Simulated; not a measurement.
**HgTe, alloy series**

Base system: HgTe in the zinc blende structure (space group F-43m, No. 216).

HgTe is taken in the cubic space group F-43m (No. 216), the zinc blende structure, Pearson symbol cF8. Lattice parameters: a = b = c = 6.6507 Å, α = β = γ = 90.00°. Te on 4c has 4 Hg at 2.880 Å (tetrahedral). Hg on 4a is coordinated by 4 Te at 2.880 Å (tetrahedral). (Neighbours: up to the widest gap in distance over summed covalent radii, below 1.35, at either atom; cation-cation and far metal-metal contacts left out.)
(The calculation used a cell of 2 atoms; values per cell refer to that cell.)

The other end (x = 1) is AuTe in the zinc blende structure (space group F-43m, No. 216; a hypothetical phase, not in the database extracts checked): 30.89 Å³/atom, gap zero; this end may not be an ambient phase.

Au replaces a fraction x of Hg; each row is one arrangement (x, atoms in the cell, starting space group or random), fully relaxed.

Computed with Kohn–Sham DFT with the PBE functional, run with PAW and 420 eV plane waves, no SOC.

| Au fraction x | volume per atom (Å³/atom) |
|---|---|
| 0 | 36.771 |
| 0.25 (I-42m, 8 atoms) | 35.081 |
| 0.25 (Amm2, 8 atoms) | 35.009 |
| 0.333 (Imm2, 6 atoms) | 34.571 |
| 0.5 (P-4m2, 8 atoms) | 33.638 |
| 0.667 (P3m1, 6 atoms) | ? |
| 1 | 30.888 |

Task: Fit V(x) = (1 − x) V(0) + x V(1) − b x(1 − x) with the ends held (b = 0 is Vegard's rule) to the rows shown and predict the withheld row.

Result: Least squares on the printed values gives b = 1.08 Å³/atom, against 32.847 Å³/atom from the straight line alone (largest residual 0.088 Å³/atom); this predicts 32.607 Å³/atom, and the run gives 32.558 Å³/atom, 0.049 lower.

Each cell is one ordered arrangement of few atoms, which overstates ordering effects compared with a random alloy. With Hg and Te present, leaving out spin-orbit coupling can change the band edges. No phonon test of stability was made. The final runs are not spin-polarised. An odd electron count without spin: Hg3AuTe4, AuTe and Hg2AuTe3. A zero or small gap of HgTe can be the functional's error rather than a property of the material.
